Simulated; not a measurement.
# SiS2: pressure series

The reference is SiS₂ (space group I-42d, No. 122; a = 5.6515 Å, c = 8.7188 Å).

Cell and atoms are relaxed at each pressure.

All numbers come from DFT with PBE, PAW potentials and a 420 eV plane-wave cutoff, spin-orbit coupling left out, earlier PAW set.

```csv
pressure (GPa),volume per atom (Å³/atom)
-1,24.324
0,23.206
0.3,22.931
0.7,22.571
1.5,21.929
3,?
5,19.872
7.5,18.849
10,18.080
```

### Question
Fit the third-order Birch–Murnaghan form P(V) = (3B₀/2)[(V₀/V)^(7/3) − (V₀/V)^(5/3)]·[1 + (3/4)(B₀′ − 4)((V₀/V)^(2/3) − 1)] (squares taken in P) to the rows shown and predict the withheld row.

### Answer
Least squares on the printed values gives V₀ = 23.210 Å³/atom, B₀ = 22.8 GPa, B₀′ = 4.4; this predicts 20.913 Å³/atom, and the run gives 20.934 Å³/atom, 0.021 higher.

Load acts through the strain it causes; cell and atoms are relaxed under it. No phonon test of stability was made. No other phases were tried under pressure.
